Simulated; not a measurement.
Cl on the 1x1 (001) surface of C54 TiSi2 (cut with top plane 2 Si + Ti), one in a 1x1 cell: adsorption energies (eV for each) against ½ Cl2(g) (plane waves, PAW). Structures relaxed with PBE; the other functionals are single points on them, with slab and gas at the same level. No dispersion, zero-point or thermal terms. Rows are starts at which the adsorbate stayed; left out, since it moved away, changed or didn't bind there, or the run didn't converge: hollow Si-Si-Ti; hollow Si-Si-Ti #2; top Si.

Host crystal: C54 TiSi2, a metal or without a clear band gap (PBE).

Set-up: 13 atoms, 6.4 Å thick at the start under the adsorbate (thin: gaps and levels are the slab's own); mesh 8x8x1; 0.1 eV smearing; dipole correction on; 6 atoms held, the rest relaxed; each run with such symmetry as its start has; no spin, no spin-orbit, no U, no dispersion correction.

```
site                         PBE   RPBE  r2SCAN
-------------------------  -----  -----  ------
top Ti                     -2.55  -2.41   -2.83
bridge Si-Si (span 3.0 Å)  -2.01  -1.85   -2.19
```

RPBE moves the energies by 0.15 eV on average against PBE and puts 'top Ti' lowest, as PBE does. r2SCAN moves the energies by -0.23 eV on average against PBE and puts 'top Ti' lowest, as PBE does.

The program is a code for electronic structure.
